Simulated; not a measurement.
Take NaCaF3 in the cubic perovskite structure (space group Pm-3m, No. 221; a = 4.3716 Å; a hypothetical phase, not in the database extracts checked) as the base.

Perturbation: the cell is scaled by 1.0213 in all directions; the atoms relax in the strained cell.

Levels (PAW): PBEsol (420 eV, spin-orbit coupling left out); r2SCAN (500 eV, no SOC).

The geometry is relaxed with PBEsol.

| Property | Result |
|---|---|
| PBEsol lowest conduction level above the VBM at special points | Γ 4.94 eV; X 6.97 eV; M 7.96 eV; R 8.31 eV |
| PBEsol pressure | -2.90 GPa |
| PBEsol gap character | indirect, R → Γ |

Q: Predict the lowest conduction level above the VBM at special points, pressure and gap character from r2SCAN.

A: The lowest conduction level above the VBM at special points becomes Γ 5.76 eV; X 7.81 eV; M 8.85 eV; R 9.30 eV (PBEsol: Γ 4.94 eV; X 6.97 eV; M 7.96 eV; R 8.31 eV); the pressure grows by 0.21 GPa (-2.90 GPa → -2.69 GPa); the gap character is still indirect, R → Γ.

Single points use the geometry relaxed with PBEsol. Their cutoffs differ, which shifts pressures a little. Whether these cells are dynamically stable was not tested. Many cubic perovskites are stable only at high temperature; tilts and polar distortions were not tested.
